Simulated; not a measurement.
Antifluorite Li2Te was calculated with LDA (plane waves, PAW).

Run with plane-wave cutoff 520 eV, 10×10×10 k mesh, Fermi–Dirac smearing 0.01 eV, scalar-relativistic PAW data made under PBE.

Computed points:

```csv
V (Å³/atom),E − E_lowest (meV/atom),P (GPa)
20.015,7.71,2.055
20.441,3.28,1.294
20.866,0.77,0.606
21.292,0.00,-0.017
21.718,0.81,-0.582
22.144,3.05,-1.093
22.570,6.58,-1.557
```

Problem. Estimate the bulk modulus and its pressure derivative from these points.

Solution. V0 = 21.280 Å³/atom, B0 = 29.7 GPa, B′ = 3.9 (fit to the energies at full precision).

Measured, for comparison: equilibrium volume per atom 23.06 Å³/atom (temperature not stated, no zero-point or thermal correction; as tabulated in Syrotyuk et al. (2015), arXiv:1510.06546). Computed (rounded) less measured: equilibrium volume per atom -7.7 %.

Spin–orbit coupling is not included.

Static lattice: no zero-point or thermal effects.

Computing time: roughly 29 core-seconds.

The program is an electronic-structure code.
